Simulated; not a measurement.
Starting structure for a constructed model of the (100) surface of fcc Cu, a layer of Mo in place of the second plane (bottom of the slab: a bare face, its two planes held).

```yaml
crystal:
  lattice:
    - [2.56680, 0.00000, 0.00000]
    - [0.00000, 2.56680, 0.00000]
    - [0.00000, 0.00000, 25.50000]
  atoms:
    - { symbol: Cu, position: [0.50000, 0.50000, 0.31688] }
    - { symbol: Cu, position: [0.00000, 0.00000, 0.38806] }
    - { symbol: Cu, position: [0.50000, 0.50000, 0.45924] }
    - { symbol: Cu, position: [0.00000, 0.00000, 0.53041] }
    - { symbol: Mo, position: [0.50000, 0.50000, 0.60676] }
    - { symbol: Cu, position: [0.00000, 0.00000, 0.68312] }
```

The numbers are results of PBE (plane waves to 420 eV, PAW), not measurements.

Slab: 6 atoms, 9.3 Å thick at the start (thin: gaps and levels are the slab's own); k 15x15x1, smearing 0.1 eV, dipole-corrected; 2 atoms held, the rest relaxed; held to the start's symmetry, so lower structures may exist; no spin, no spin-orbit, no U. Held atoms (counted from 1): 1, 2.

Q: Which atoms move most when this structure relaxes, how far, and what energy is gained?

A: the energy falls by 0.058 eV. It is one candidate, not shown to be the stable structure of the face. Moves over a fifth of the largest (Å, atoms counted from 1):

```tsv
atom	Δx	Δy	Δz
Cu6	0.00	0.00	0.21
Mo5	0.00	0.00	0.17
```

Path of the relaxation:

| step | E − E_final (eV) | largest force component (eV/Å) |
|---|---|---|
| 1 | 0.058 | 0.674 |
| 2 | 0.001 | 0.058 |
| 3 | 0.000 | 0.032 |
| 4 | 0.000 | 0.002 |
